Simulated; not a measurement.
Consider the formation energy of KC20 (Fm-3) from the elements. Reaction: K (bcc) + 20 C (graphite) → KC20 (Fm-3). A negative value means that the right-hand side lies lower. The value is per atom of the solid.

KC20 (Fm-3), 63 atoms in the cell; this is the face-centred cubic fulleride K3C60, built by hand with all C60 molecules in one orientation (the real crystal has them disordered over two) and K in the tetrahedral and octahedral holes, k-point mesh 4×4×4 on the run's own vectors.
```
KC20
1.0
   10.09475     0.00000     0.00000
    5.04738     8.74231     0.00000
    5.04738     2.91410     8.24233
C K
60 3
Direct
  0.29280   0.03044   0.07071
  0.23061   0.19446   0.96923
  0.39431   0.03077   0.80554
  0.29445   0.19540   0.80460
  0.39395   0.92929   0.96956
  0.19446   0.96923   0.23061
  0.03044   0.07071   0.29280
  0.03077   0.80554   0.39431
  0.19540   0.80460   0.29445
  0.92929   0.96956   0.39395
  0.07071   0.29280   0.03044
  0.96923   0.23061   0.19446
  0.80554   0.39431   0.03077
  0.96956   0.39395   0.92929
  0.80460   0.29445   0.19540
  0.96956   0.70720   0.39395
  0.07071   0.60605   0.29280
  0.80554   0.76939   0.39431
  0.80460   0.70555   0.29445
  0.96923   0.60569   0.23061
  0.70720   0.39395   0.96956
  0.76939   0.39431   0.80554
  0.60605   0.29280   0.07071
  0.60569   0.23061   0.96923
  0.70555   0.29445   0.80460
  0.39395   0.96956   0.70720
  0.29280   0.07071   0.60605
  0.39431   0.80554   0.76939
  0.23061   0.96923   0.60569
  0.29445   0.80460   0.70555
  0.19540   0.29445   0.70555
  0.03077   0.39431   0.76939
  0.92929   0.39395   0.70720
  0.19446   0.23061   0.60569
  0.03044   0.29280   0.60605
  0.39431   0.76939   0.03077
  0.29445   0.70555   0.19540
  0.23061   0.60569   0.19446
  0.39395   0.70720   0.92929
  0.29280   0.60605   0.03044
  0.76939   0.03077   0.39431
  0.70555   0.19540   0.29445
  0.70720   0.92929   0.39395
  0.60569   0.19446   0.23061
  0.60605   0.03044   0.29280
  0.70555   0.80460   0.19540
  0.60605   0.07071   0.03044
  0.60569   0.96923   0.19446
  0.70720   0.96956   0.92929
  0.76939   0.80554   0.03077
  0.80460   0.19540   0.70555
  0.07071   0.03044   0.60605
  0.96923   0.19446   0.60569
  0.80554   0.03077   0.76939
  0.96956   0.92929   0.70720
  0.03044   0.60605   0.07071
  0.19540   0.70555   0.80460
  0.19446   0.60569   0.96923
  0.92929   0.70720   0.96956
  0.03077   0.76939   0.80554
  0.50000   0.50000   0.50000
  0.25000   0.25000   0.25000
  0.75000   0.75000   0.75000
```

K (bcc, Im-3m), 1 atom in the cell, k-point mesh 16×16×16 on the run's own vectors. Conventional cell: a = 5.174 Å, b = 5.174 Å, c = 5.174 Å, α = 90.00°, β = 90.00°, γ = 90.00°.

C (graphite, P6₃/mmc), 4 atoms in the cell, k-point mesh 18×18×6 on the run's own vectors. Conventional cell: a = 2.4650 Å, b = 2.4650 Å, c = 6.7419 Å, α = 90.00°, β = 90.00°, γ = 120.00°.

All numbers come from an electronic-structure code, plane waves with PAW, the program's default PAW set, cutoff 420 eV, 500 eV for r2SCAN. The structures are at rest with PBE+D3(BJ); other levels are single points on them. Neutral cells; Fermi-Dirac smearing of at most 0.10 eV in the solids, energies taken to zero width. The lattices are those relaxed with PBE+D3(BJ), so at other levels the solids can be strained, which adds to the spread. Larger cells are relaxed from a start prepared with the learned potential CHGNet, on a coarser mesh till forces fall under 0.03 eV/Å, which some starts already meet. A dispersion term (D3(BJ), or D4 for r2SCAN) was computed beside these levels and is taken off wherever the name lacks it. The PAW files were made for PBE and serve at the other functionals too. Space groups of crystals are read within 0.01 Å. Nuclei at rest; no vibrational terms. The structures are the rest points that the relaxations reached, not proven lowest.

Question: Estimate the value that PBE returns for this input.

Answer: 0.27 eV/atom, for K (bcc) + 20 C (graphite) → KC20 (Fm-3).

Question: How does the value move with the functional?

Answer: 
| Functional | value (eV/atom) | less PBE |
|---|---|---|
| PBE+D3(BJ) | 0.31 | 0.04 |
| r2SCAN | 0.29 | 0.02 |

The levels shown span 0.04 eV/atom, from PBE (0.27) to PBE+D3(BJ) (0.31).
